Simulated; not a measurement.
Start from CdSe in the wurtzite structure (space group P6_3mc, No. 186; a = 4.302 Å, c = 7.021 Å). Axes: x lies along a and z along c of the hexagonal cell.

All numbers come from PBEsol (PAW, no spin-orbit coupling).

It is then changed as follows: tensor shear ε_xy = −1.35 % (engineering shear γ = -0.0270); the atoms relax in the strained cell.

Problem. Predict the stress tensor and what it implies for the stiffness.

Solution. Stress of the strained cell less that of the base (GPa, compression positive):
```
  -0.02    0.38    0.00
   0.38    0.00    0.00
   0.00    0.00   -0.01
```

Then −Δσ/γ with γ = 2ε = -0.0270 gives secant stiffness values (nonlinear terms included at this strain): C66 ≈ 14 GPa.

Stability against distortions was not tested.
